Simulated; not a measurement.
Starting geometry of a relaxation of a model of amorphous As$_{30}$Te$_{45}$, as a machine-learned potential (CHGNet) left it. It is a model cell: composition and starting density were chosen by hand, and all elements were melted together.

```
As2Te3
1.0
   13.57367     0.00000     0.00000
    0.00000    13.57367     0.00000
    0.00000     0.00000    13.57367
As Te
30 45
Direct
  0.63912   0.59496   0.04864
  0.15120   0.07047   0.48155
  0.88409   0.66109   0.68465
  0.52636   0.36263   0.72236
  0.63016   0.67310   0.32494
  0.12315   0.00177   0.89078
  0.23138   0.07087   0.10349
  0.52137   0.25452   0.57204
  0.20530   0.69548   0.29483
  0.67918   0.27601   0.48527
  0.47936   0.77565   0.32888
  0.75159   0.67760   0.93032
  0.58618   0.54539   0.45260
  0.04134   0.62019   0.29416
  0.40278   0.54368   0.43109
  0.26137   0.11499   0.92975
  0.98627   0.43749   0.51401
  0.56655   0.10882   0.67588
  0.51529   0.20363   0.82495
  0.11407   0.56870   0.89271
  0.07911   0.05128   0.72153
  0.05124   0.04379   0.08317
  0.73462   0.14049   0.21747
  0.26558   0.54002   0.78831
  0.75539   0.56861   0.78284
  0.70501   0.35714   0.78494
  0.62854   0.39641   0.35063
  0.80871   0.82404   0.63605
  0.80871   0.41537   0.31026
  0.26834   0.93518   0.51619
  0.62239   0.25276   0.10466
  0.86007   0.57928   0.41269
  0.59839   0.41896   0.96548
  0.04547   0.70781   0.11566
  0.30543   0.53006   0.99117
  0.61195   0.81408   0.89562
  0.35316   0.46457   0.60183
  0.96322   0.27447   0.37487
  0.77076   0.77977   0.43995
  0.61043   0.81542   0.67836
  0.73082   0.80397   0.17890
  0.29755   0.00587   0.33236
  0.28196   0.19997   0.40028
  0.39149   0.00525   0.68097
  0.07549   0.43972   0.74488
  0.22734   0.79629   0.12520
  0.88305   0.30892   0.90161
  0.19618   0.20681   0.62150
  0.77379   0.06810   0.61597
  0.81614   0.49455   0.12745
  0.99433   0.73988   0.82974
  0.30909   0.72998   0.71917
  0.32754   0.26692   0.78661
  0.99008   0.44330   0.02200
  0.12411   0.23490   0.13318
  0.35359   0.73342   0.50459
  0.47445   0.68327   0.98115
  0.06951   0.80769   0.38773
  0.07744   0.59019   0.60216
  0.72810   0.08074   0.02163
  0.99157   0.97380   0.27154
  0.23751   0.82793   0.88805
  0.54974   0.89754   0.18482
  0.42897   0.01240   0.88768
  0.41830   0.38925   0.28343
  0.84656   0.06333   0.38872
  0.59403   0.61099   0.66360
  0.58173   0.14102   0.35849
  0.55466   0.93449   0.41859
  0.10700   0.42130   0.35524
  0.79832   0.38862   0.61581
  0.89942   0.14146   0.76118
  0.86683   0.93355   0.04233
  0.30776   0.35028   0.11205
  0.01908   0.86962   0.66539
```

Level of theory: PBE-D3(BJ), scalar-relativistic without spin-orbit coupling, PAW (unnamed code default set, large-core Te) (plane waves to 420 eV). Sampling: the zone centre alone; Fermi-Dirac width 0.05 eV; no spin polarisation. The cell may change its volume, not its shape.

Bonds are counted up to As-As 2.82 Å, As-Te 3.00 Å, Te-Te 3.31 Å.

### Question
What does the relaxation do?

### Answer
The energy falls by 272 meV/atom in 59 steps, and the largest force component goes from 1.08 to 0.021 eV/Å. The run converged. The volume changes by -17.2 %, to 2069.8 Å³ (the energy change holds a step of up to some meV/atom where a fresh plane-wave basis is taken at the new cell). Stress components of up to 0.7 GPa stay. Mean coordination at one set of cut-offs (metal atoms count anions alone where O, N, F or Cl are present): As 3.83 to 3.40, Te 3.04 to 3.33.

### Question
Which 12 atoms move most, and how (Å, apart from the cell's own change and a common shift)?

### Answer

```tsv
atom	dx	dy	dz
Te31	-2.42	-0.38	0.18
Te73	-0.54	-0.14	-2.27
Te74	-1.09	-0.94	-1.48
Te48	-0.86	1.29	0.90
Te47	0.81	-1.32	0.74
Te61	1.32	-0.10	1.02
Te41	1.05	0.96	-0.77
Te50	-0.23	-1.09	-1.14
As19	1.27	-0.60	-0.59
As14	-0.78	0.69	-1.09
As23	-1.18	0.69	-0.57
Te34	0.21	1.39	-0.43
```
